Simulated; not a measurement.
# NbP, element substitutions

The parent structure is NbP (space group I4_1md, No. 109; a = 3.320 Å, c = 11.288 Å).

Each row replaces one element on all its sites; cell and atoms are relaxed.

Level of theory: PBEsol (plane waves to 420 eV, PAW, spin-orbit coupling left out).

```csv
variant,c/a ratio,lattice parameter a
base,3.399,3.320 Å
Nb → Mo,3.480,3.194 Å
P → N,3.549,2.886 Å
P → As,3.371,3.439 Å
P → Al,–,–
```

Stability against distortions was not tested. As relaxed here, MoP, NbN and NbAl are hypothetical phases, not in the database extracts checked. All final runs are without spin polarisation. NbAl (to I4_1/amd) changed shape or symmetry markedly on relaxing and may have left the parent's structure type.

The program is a first-principles code.
